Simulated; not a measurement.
Consider a (001) superlattice of 1 double layers of AlAs and 19 of GaAs (both in the zinc blende type), in-plane lattice that of AlAs; the cell holds Al1As20Ga19.

Calculation: PBE (plane waves to 420 eV, PAW). No spin–orbit coupling; PBE gaps are too small against experiment. Its k-point mesh 8×8×1, Fermi–Dirac width 0.01 eV.

Problem. Predict its period and gap.

Solution. 
```
Quantity                                                             Result
------------------------------------------------------------------  -------
period                                                              57.54 Å
in-plane lattice vector                                             4.051 Å
PBE gap of the superlattice over the mesh and listed points off it  0.24 eV
```
